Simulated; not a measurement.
# SnTe under a change: isotropic strain +2.01 %

Take SnTe in the rock salt structure (space group Fm-3m, No. 225; a = 6.409 Å) as the base.

Modification: the cell is scaled by 1.0201 in all directions, atoms relaxed at fixed cell.

The values are results of PBE (plane waves to 420 eV, PAW, no SOC), not measurements. k-mesh 13×13×13 (Γ-centred); smearing 0.05 eV (Fermi–Dirac).

| quantity | base | changed | shift |
|---|---|---|---|
| space group | Fm-3m (No. 225) | Fm-3m (No. 225) | – |
| shortest interatomic distance | 3.205 Å | 3.269 Å | +0.064 Å |
| energy relative to the base (free energy F) | 0 meV/atom | +14 meV/atom | +14 meV/atom |
| pressure | 0.01 GPa | -2.11 GPa | -2.12 GPa |
| band gap | 0.05 eV | 0.21 eV | +0.16 eV |
| gap character | direct at L | direct at L | – |
| mean gap deformation potential ΔEg/Δln V | – | +2.6 eV | – |
| electron mass | – | 0.099 mₑ along k, 0.12 mₑ across (at L) | – |
| hole mass | – | 0.11 mₑ along k, 0.044 mₑ across (at L) | – |
| valley order (the lowest conduction-band minima on the path, energy above the VBM, named in the base's zone) | L along ⟨111⟩ 0.05 eV; a point along ⟨110⟩, about 0.6 Å⁻¹ from Γ 0.58 eV; a point along ⟨100⟩, about 0.3 Å⁻¹ from Γ 1.02 eV | L along ⟨111⟩ 0.21 eV; a point along ⟨110⟩, about 0.6 Å⁻¹ from Γ 0.69 eV; a point along ⟨100⟩, about 0.3 Å⁻¹ from Γ 1.06 eV | – |

Spin-orbit coupling, left out here, matters for the sign of the gap's shift: rock salt SnTe has an inverted gap at L, which expansion first narrows, whereas the gap without this coupling widens. Effective masses come from finite differences of ±0.01 Å⁻¹. Along k means along the line from Γ to the band edge. Stability against distortions was not tested. The zero or small gap of SnTe can change with the level of theory.

The program is a quantum-chemistry and plane-wave code.
